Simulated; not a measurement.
The reference is an 8-atom supercell of MnSi (space group P2_13, No. 198; a = 4.471 Å; ferromagnetic) at its relaxed geometry.

Level of theory: PBEsol, no spin-orbit coupling, earlier PAW set.

For the base:

| Item | Value |
|---|---|
| Pressure | 0.0 GPa |
| Mean distance from the defect site to its nearest host atoms | 2.26 Å (only one Mn atom is this close; the next three lie at 2.35 Å and are not counted) |

Modification: one Si atom is removed, atoms relaxed at fixed cell, starting from a slightly rattled geometry.

Task: Estimate the effect on the pressure.

Result: The pressure goes from zero to -5.2 GPa.

Task: What does the calculation give for the mean distance from the defect site to its nearest host atoms after the change?

Result: The mean distance from the defect site to its nearest host atoms falls by 0.04 Å, from 2.26 Å to 2.22 Å.

Other magnetic orders, which the real material may have, were not ruled out. In so small a cell the defect repeats every few ångströms: this is an ordered compound, not a dilute defect. The defect cell is spin-polarised and ends with 7.0 μB.
